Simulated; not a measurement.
Consider a periodic stack without vacuum, hcp Ru (1 0 0) on Si0.5Ge0.5, ordered in pairs of (001) planes (0 0 1), C on 1 of 3 substrate sites at each interface (film strained to the substrate, started from cuts of the bulks and a machine-learned relaxation; slabs C2Ge16Si12 and Ru32, which can lie off the formulas): substrate slab C2Ge16Si12, film Ru32, surface cells [[0, -1], [3, 1]] and [[2, 0], [1, 2]], film strained by -2.1 and +2.9 %, outermost planes Ge/Ge and Ru/Ru as cut, which need not be the usual terminations and can put a slab off its formula. Its start:

```yaml
crystal:
  lattice:
    - [5.60108, 0.00000, -0.03268]
    - [2.81209, 8.40161, 0.07723]
    - [2.40244, 2.39278, 22.37669]
  atoms:
    - { symbol: C, position: [0.21558, 0.05505, 0.95751] }
    - { symbol: Ge, position: [0.51391, 0.41720, 0.00317] }
    - { symbol: Ge, position: [0.77038, 0.89531, 0.01242] }
    - { symbol: Ge, position: [0.57751, 0.11469, 0.08783] }
    - { symbol: Ge, position: [0.96549, 0.40155, 0.03786] }
    - { symbol: Ge, position: [0.28088, 0.78184, 0.06857] }
    - { symbol: Ge, position: [0.86888, 0.89301, 0.25107] }
    - { symbol: Ge, position: [0.22353, 0.23751, 0.25196] }
    - { symbol: Ge, position: [0.52898, 0.56410, 0.24884] }
    - { symbol: Ge, position: [0.53431, 0.04259, 0.32012] }
    - { symbol: Ge, position: [0.86057, 0.38489, 0.31586] }
    - { symbol: Ge, position: [0.18466, 0.71137, 0.31921] }
    - { symbol: Ge, position: [0.81342, 0.81756, 0.50819] }
    - { symbol: Ge, position: [0.25221, 0.12684, 0.48985] }
    - { symbol: Ge, position: [0.37158, 0.51288, 0.50750] }
    - { symbol: C, position: [0.56956, 0.02521, 0.53921] }
    - { symbol: Ge, position: [0.98416, 0.34037, 0.57345] }
    - { symbol: Ge, position: [0.27034, 0.79690, 0.57752] }
    - { symbol: Si, position: [0.39092, 0.92505, 0.13877] }
    - { symbol: Si, position: [0.76640, 0.27870, 0.13043] }
    - { symbol: Si, position: [0.06039, 0.59099, 0.11585] }
    - { symbol: Si, position: [0.05444, 0.08641, 0.19455] }
    - { symbol: Si, position: [0.38537, 0.42423, 0.18050] }
    - { symbol: Si, position: [0.73609, 0.73427, 0.18547] }
    - { symbol: Si, position: [0.35348, 0.85058, 0.38197] }
    - { symbol: Si, position: [0.69834, 0.19374, 0.38082] }
    - { symbol: Si, position: [0.98967, 0.52909, 0.38348] }
    - { symbol: Si, position: [0.01420, 0.99966, 0.44058] }
    - { symbol: Si, position: [0.33740, 0.35242, 0.43411] }
    - { symbol: Si, position: [0.64356, 0.66779, 0.44901] }
    - { symbol: Ru, position: [0.76695, 0.23699, 0.66593] }
    - { symbol: Ru, position: [0.25229, 0.29097, 0.66539] }
    - { symbol: Ru, position: [0.00886, 0.75183, 0.68176] }
    - { symbol: Ru, position: [0.53058, 0.76544, 0.66263] }
    - { symbol: Ru, position: [0.55971, 0.51822, 0.59555] }
    - { symbol: Ru, position: [0.01487, 0.60773, 0.58560] }
    - { symbol: Ru, position: [0.82329, 0.98546, 0.59468] }
    - { symbol: Ru, position: [0.27721, 0.06262, 0.59869] }
    - { symbol: Ru, position: [0.47278, 0.22871, 0.77721] }
    - { symbol: Ru, position: [0.97384, 0.22567, 0.77082] }
    - { symbol: Ru, position: [0.70619, 0.73052, 0.77648] }
    - { symbol: Ru, position: [0.22830, 0.72193, 0.78099] }
    - { symbol: Ru, position: [0.38332, 0.50020, 0.70566] }
    - { symbol: Ru, position: [0.85255, 0.49639, 0.69980] }
    - { symbol: Ru, position: [0.59023, 0.00745, 0.70550] }
    - { symbol: Ru, position: [0.12002, 0.99043, 0.70759] }
    - { symbol: Ru, position: [0.17442, 0.20057, 0.87878] }
    - { symbol: Ru, position: [0.70278, 0.19404, 0.88383] }
    - { symbol: Ru, position: [0.44902, 0.69142, 0.88617] }
    - { symbol: Ru, position: [0.92849, 0.69389, 0.88213] }
    - { symbol: Ru, position: [0.07671, 0.47481, 0.80411] }
    - { symbol: Ru, position: [0.60550, 0.46066, 0.81210] }
    - { symbol: Ru, position: [0.33219, 0.96521, 0.81216] }
    - { symbol: Ru, position: [0.83308, 0.96944, 0.81000] }
    - { symbol: Ru, position: [0.87643, 0.15475, 0.00053] }
    - { symbol: Ru, position: [0.35053, 0.19002, 0.99667] }
    - { symbol: Ru, position: [0.10739, 0.63314, 0.00313] }
    - { symbol: Ru, position: [0.60416, 0.67544, 0.99523] }
    - { symbol: Ru, position: [0.83455, 0.43444, 0.92177] }
    - { symbol: Ru, position: [0.31183, 0.44029, 0.90855] }
    - { symbol: Ru, position: [0.07165, 0.91637, 0.92343] }
    - { symbol: Ru, position: [0.55432, 0.94810, 0.91722] }
```

The start was prepared with a machine-learned potential, and the result is one local minimum, with the in-plane cell held and forces under 0.04 eV/Å; the film can end far from its bulk form.

Method: PBE (plane waves to 420 eV, PAW). No spin–orbit coupling; the runs are not spin-polarised; PBE gaps are too small against experiment. Its k-point mesh 5×3×1, Fermi–Dirac width 0.05 eV.

Q: Predict the relaxed interface.

A: 
```
Quantity                                                                                    Result
--------------------------------------------------------------------------------  ----------------
interface area                                                                             47.1 Å²
period                                                                                     22.19 Å
heights between the nearest atoms of the two slabs at the two interfaces          0.27 and -1.16 Å
Ge–Ru contacts across the interfaces within 1.22 times the sum of covalent radii   40, mean 2.57 Å
C–Ru contacts across the interfaces within 1.22 times the sum of covalent radii     7, mean 2.00 Å
Ru–Si contacts across the interfaces within 1.22 times the sum of covalent radii    2, mean 2.53 Å
```
